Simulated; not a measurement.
zinc blende HgS, (111) cell (HgS held in this type, which need not be the stable form), on its own PBE lattice.

```xyz
6
Lattice="4.2368 0.0000 0.0000 -2.1184 3.6692 0.0000 0.0000 0.0000 10.3774" Properties=species:S:1:pos:R:3 pbc="T T T"
Hg     0.0000     0.0000     0.0000
S      0.0000     0.0000     2.5944
Hg     0.0000     2.4461     3.4591
S      0.0000     2.4461     6.0535
Hg     2.1184     1.2231     6.9182
S      2.1184     1.2231     9.5126
```

Values marked by level come from PBE (plane waves to 420 eV, PAW); PBE with spin-orbit coupling (plane waves to 420 eV, PAW); HSE06 (plane waves to 420 eV, PAW). Geometries and values that name no level are of the first. Values not marked SOC have no spin–orbit coupling. Its k-point mesh 9×9×3, Fermi–Dirac width 0.01 eV. HSE06 ran on meshes of its own (6×6×2); its edges and gaps are taken over the mesh and over extra points off it, mostly where PBE has its edges.

All levels ran on one geometry.

```json
[
 {"level": "PBE", "mesh": "9×9×3", "gap (eV)": "under 0.05", "valence edge over the mean potential (eV)": "–", "conduction edge (eV)": "–"},
 {"level": "HSE06", "mesh": "6×6×2", "gap (eV)": "(withheld)", "valence edge over the mean potential (eV)": "(withheld)", "conduction edge (eV)": "(withheld)"},
 {"level": "PBE+SOC", "mesh": "9×9×3", "gap (eV)": "under 0.05", "valence edge over the mean potential (eV)": "–", "conduction edge (eV)": "–"}
]
```

Question: Some entries are withheld; supply them.

Answer: 
- HSE06, gap (eV): 0.31
- HSE06, valence edge over the mean potential (eV): 1.42
- HSE06, conduction edge (eV): 1.73
